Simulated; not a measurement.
## A computed series for Be2C: response to strain

The parent structure is Be2C (space group Fm-3m, No. 225; a = 4.3100 Å). Axes: x, y, z lie along the cube axes.

Strains are applied to the cell and any free atomic positions relax; under biaxial strain the out-of-plane vector relaxes too.

Calculations: PBEsol/PAW, no spin-orbit coupling, earlier PAW set.

| biaxial strain, plane normal [001], relaxed out of plane (%) | band gap (eV) |
|---|---|
| -3.24 | 0.83 |
| -2.03 | ? |
| -0.21 | 1.06 |
| 0 | 1.08 |

Q: Fit E_g = E₀ + Dε (ε in %) to the rows shown and predict the withheld row.

A: Least squares on the printed values gives E₀ = 1.08 eV, D = 76.6 meV per % of strain (largest residual 0.00 eV); this predicts 0.92 eV, and the run gives 0.93 eV, in agreement.

No phonon test of stability was made.
